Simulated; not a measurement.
# Cd(In,Ga)2O4: CdGaInO$_{4}$

A 28-atom cell of Cd(In,Ga)2O4 started in the spinel structure, site fractions In 0.500, Ga 0.500, short-range order -0.33 in the first shell of the mixed sites (0 is random, a negative value favours unlike neighbours), space group Imma at the end, an ordered arrangement that its symmetry holds.

Methods: PBE (plane waves to 420 eV, PAW); PBE with spin-orbit coupling (plane waves to 420 eV, PAW). Geometries and values that name no level are of the first. Values not marked SOC have no spin–orbit coupling; PBE gaps are too small against experiment. Its k-point mesh 4×4×3, Fermi–Dirac width 0.01 eV.

- volume per atom = 13.12 Å³
- In–O bonds = 2.193 Å on average, from 2.185 to 2.210 (24)
- Ga–O bonds = 2.057 Å on average, from 2.024 to 2.074 (24)
- Cd–O bonds = 2.204 Å on average, from 2.186 to 2.222 (16)
- PBE gap over the mesh and listed points off it = 1.06 eV
- PBE+SOC gap over the mesh and listed points off it = 1.06 eV

```
CELL_PARAMETERS angstrom
      0.00000    -4.58652    -4.58652
      0.00000    -4.43198     4.43198
     -9.03470     0.00000     0.00000
ATOMIC_POSITIONS crystal
  Cd 0.00000 0.50000 0.74788
  Cd 0.50000 0.00000 0.24788
  Cd 0.50000 0.50000 0.00212
  Cd 0.00000 0.00000 0.50212
  In 0.75000 0.50000 0.37500
  In 0.25000 0.00000 0.87500
  Ga 0.00000 0.25000 0.12500
  Ga 0.50000 0.75000 0.62500
  Ga 0.00000 0.75000 0.12500
  Ga 0.50000 0.25000 0.62500
  In 0.25000 0.50000 0.37500
  In 0.75000 0.00000 0.87500
  O  0.79076 0.50000 0.13210
  O  0.29076 0.00000 0.63210
  O  0.29076 0.50000 0.61790
  O  0.79076 0.00000 0.11790
  O  0.50000 0.23051 0.84857
  O  0.00000 0.73051 0.34857
  O  0.00000 0.23051 0.90143
  O  0.50000 0.73051 0.40143
  O  0.20924 0.50000 0.13210
  O  0.70924 0.00000 0.63210
  O  0.70924 0.50000 0.61790
  O  0.20924 0.00000 0.11790
  O  0.50000 0.76949 0.84857
  O  0.00000 0.26949 0.34857
  O  0.00000 0.76949 0.90143
  O  0.50000 0.26949 0.40143
```
